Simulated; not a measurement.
Take MgSe in the rock salt structure (space group Fm-3m, No. 225; a = 5.391 Å) as the base. Axes: x, y, z lie along the cube axes.

Method: LDA/PAW, scalar-relativistic without spin-orbit coupling.

Before the change:

```
Item                                 Value
---------------------  -------------------
Band gap                           1.72 eV
Valence-band top at Γ  0.00, 0.00, 0.00 eV
```

Now apply this change: a pure shear with ε_xy = ε_yx = 0.0086, atoms relaxed at fixed cell.

### Question
How does this affect the band gap, stress, valence-band top at Γ and energy relative to the base?

### Answer
The band gap decreases by 0.10 eV (1.72 eV → 1.62 eV); the stress (xx, yy, zz, yz, xz, xy; compression positive) is (0.02, 0.02, -0.01, 0.00, 0.00, -0.79) GPa; the valence-band top at Γ (three highest levels, from the VBM) becomes 0.00, -0.09, -0.17 eV (base: 0.00, 0.00, 0.00 eV); the energy goes up by 0.8 meV/atom.

The cells carry an imposed strain or load. Stability against distortions was not tested.
